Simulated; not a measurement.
The parent structure is Nb in the bcc (W type) structure (space group Im-3m, No. 229; relaxed with 0.1 eV smearing).

```xyz
1
Lattice="-1.6557 1.6557 1.6557 1.6557 -1.6557 1.6557 1.6557 1.6557 -1.6557" Properties=species:S:1:pos:R:3 pbc="T T T"
Nb     0.0000     0.0000     0.0000
```

Cartesian axes are those of the cell as printed.

Level of theory: plane-wave PAW DFT at the PBE level (unnamed code 420 eV), without spin-orbit coupling.

Perturbation: biaxial strain −1.50 %, plane normal [001], relaxed out of plane (Cartesian); in-plane vectors clamped, the third vector and the atoms free.

Task: What does the calculation give for the energy relative to the base after the change?

Result: The energy rises by 6.3 meV/atom.

Task: How does this affect the in-plane stress?

Result: The mean in-plane stress (compression positive) comes out as +3.8 GPa.

Stability against distortions was not tested. The final runs are not spin-polarised.
